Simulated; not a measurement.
```
Pt
1.0
    2.79828     0.00000     0.00000
   -1.39914     2.42338     0.00000
    0.00000     0.00000    16.19599
Pt
7
Cartesian
  0.00000   0.00000   0.00922
  0.00000   3.23118   2.33547
  0.00000   1.61559   4.63392
  0.00000   0.00000   6.93465
  0.00000   3.23118   9.23310
  0.00000   1.61559  11.55935
  0.00000   3.23118  13.88228
```

Calculation: PBE (plane waves to 420 eV, PAW). Scalar-relativistic, without spin–orbit coupling. Its k-point mesh 27×27×7, Fermi–Dirac width 0.1 eV.

Question: Which polytype is this, and how does it compare with the cubic form?

Answer: Pt 7H (hcccchc), stacking ACBACBC, hexagonality 29 %, space group P-3m1 (a stacking that need not occur in nature); +17 meV/atom against 3C, layer spacing over a = 0.8268 (ideal 0.8165).
